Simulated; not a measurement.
Take Ta in the bcc (W type) structure (space group Im-3m, No. 229; a = 3.320 Å; relaxed with 0.1 eV smearing) as the base. Axes: x, y, z lie along the cube axes.

Calculations: PBE (PAW, no spin-orbit coupling).

Before the change:

```
Item                               Result
-----------------------------  ----------
Pressure                          0.0 GPa
Shortest interatomic distance  5.434 bohr
```

Modification: uniaxial strain ε_zz = +2.50 %, all other strain components held at zero; the atoms relax in the strained cell.

Problem. Predict the new pressure.

Solution. The pressure (mean of the normal stresses, compression positive) goes from zero to -4.5 GPa.

Problem. Predict the new shortest interatomic distance.

Solution. The shortest interatomic distance rises by 0.046 bohr (5.434 bohr → 5.480 bohr).

Problem. Predict the new energy relative to the base.

Solution. The energy goes up by 8.9 meV/atom.

No phonon test of stability was made. All final runs are without spin polarisation.
